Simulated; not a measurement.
## A computed series for HfO2: response to strain

The parent structure is HfO$_{2}$ in the fluorite structure (space group Fm-3m, No. 225).

```yaml
crystal:
  lattice:
    - [0.00000, 2.54906, 2.54906]
    - [2.54906, 0.00000, 2.54906]
    - [2.54906, 2.54906, 0.00000]
  atoms:
    - { symbol: Hf, position: [0.00000, 0.00000, 0.00000] }
    - { symbol: O, position: [0.25000, 0.25000, 0.25000] }
    - { symbol: O, position: [0.75000, 0.75000, 0.75000] }
```

Cartesian axes are those of the cell as printed.

Strains are applied to the cell and any free atomic positions relax; under biaxial strain the out-of-plane vector relaxes too.

Method: DFT with PBE, PAW potentials and a 420 eV plane-wave cutoff, no spin-orbit coupling, earlier PAW set.

Candidates:
(a) isotropic strain −1.98 %
(b) uniaxial strain ε_zz = +4.03 %
(c) isotropic strain +0.81 %
(d) isotropic strain +5.35 %
(e) biaxial strain −0.55 %, plane normal [001], relaxed out of plane

Notes on the quantities. energy relative to the base: free energy F.

### Question
Order them by energy relative to the base, highest first.

### Answer
(d) isotropic strain +5.35 % (+185 meV/atom), (a) isotropic strain −1.98 % (+32 meV/atom), (b) uniaxial strain ε_zz = +4.03 % (+29 meV/atom), (c) isotropic strain +0.81 % (+4.9 meV/atom), (e) biaxial strain −0.55 %, plane normal [001], relaxed out of plane (+1.3 meV/atom)

Stability against distortions was not tested. This is not the structure that HfO2 has at room temperature and ambient pressure.
